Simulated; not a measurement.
A structure of TaS2 on TaS2 (TaS2 trigonal-prismatic (1H); facing atoms over hollows or bridges) off equilibrium:

```
CELL_PARAMETERS angstrom
      3.31285     0.00000     0.00000
     -1.65642     2.86901     0.00000
      0.00000     0.00000    27.58000
ATOMIC_POSITIONS crystal
  S  0.66667 0.33333 0.32632
  Ta 0.33333 0.66667 0.38325
  S  0.66667 0.33333 0.44017
  S  0.83333 0.66667 0.55983
  Ta 0.16667 0.33333 0.61675
  S  0.83333 0.66667 0.67368
```

Level of theory: PBE+D3(BJ) (plane waves to 420 eV, PAW). Scalar-relativistic, without spin–orbit coupling; the runs are not spin-polarised. Its k-point mesh 15×15×1, Fermi–Dirac width 0.05 eV. A dipole correction is on.

What forces act on the atoms (eV/Å, in the order given)?


```tsv
atom	Fx	Fy	Fz
S1	0.000	0.003	0.035
Ta2	0.000	-0.003	0.115
S3	0.000	-0.044	-0.081
S4	0.000	0.044	0.081
Ta5	0.000	0.003	-0.115
S6	0.000	-0.003	-0.035
```
